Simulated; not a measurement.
```
CELL_PARAMETERS angstrom
     -0.01126    -4.20157    -4.20157
      0.00000    -4.21295     4.21295
     -8.41283    -0.01126    -0.01126
ATOMIC_POSITIONS crystal
  Zn 0.99935 0.50000 0.75238
  Zn 0.49938 0.00000 0.24832
  Zn 0.50065 0.50000 0.99762
  Zn 0.00062 0.00000 0.50168
  Ga 0.75000 0.50000 0.37500
  Al 0.25000 0.00000 0.87500
  Ga 0.00292 0.24957 0.12320
  Ga 0.49708 0.75043 0.62680
  Ga 0.00292 0.75043 0.12320
  Ga 0.49708 0.24957 0.62680
  Ga 0.25000 0.50000 0.37500
  Ga 0.75000 0.00000 0.87500
  O  0.77428 0.50000 0.13438
  O  0.26876 0.00000 0.64447
  O  0.27178 0.50000 0.61360
  O  0.77470 0.00000 0.11275
  O  0.49157 0.22155 0.86557
  O  0.00037 0.72794 0.36299
  O  0.00843 0.22155 0.88443
  O  0.49963 0.72794 0.38701
  O  0.22822 0.50000 0.13640
  O  0.72530 0.00000 0.63725
  O  0.72572 0.50000 0.61562
  O  0.23124 0.00000 0.10553
  O  0.49157 0.77845 0.86557
  O  0.00037 0.27206 0.36299
  O  0.00843 0.77845 0.88443
  O  0.49963 0.27206 0.38701
```

Values marked by level come from PBE (plane waves to 420 eV, PAW); HSE06 (plane waves to 420 eV, PAW). Geometries and values that name no level are of the first. Scalar-relativistic, without spin–orbit coupling; PBE gaps are too small against experiment. Its k-point mesh 4×4×3, Fermi–Dirac width 0.01 eV. HSE06 ran on meshes of its own (3×3×2); its edges and gaps are taken over the mesh and over extra points off it, mostly where PBE has its edges.

Problem. Give the composition and order of this alloy cell, and its volume, bond lengths and gap.

Solution. A 28-atom cell of Zn(Ga,Al)2O4 started in the spinel structure, site fractions Ga 0.875, Al 0.125, short-range order -0.14 in the first shell of the mixed sites (0 is random, a negative value favours unlike neighbours), space group P2/m at the end, an ordered arrangement that its symmetry holds.
| Item | Value |
|---|---|
| volume per atom | 10.64 Å³ |
| Ga–O bonds | 2.017 Å on average, from 2.006 to 2.029 (42) |
| O–Zn bonds | 1.996 Å on average, from 1.991 to 1.999 (16) |
| Al–O bonds | 1.948 Å on average, from 1.942 to 1.951 (6) |
| PBE gap over the mesh and listed points off it | 2.46 eV |
| HSE06 gap (3×3×2 mesh) | 4.19 eV |
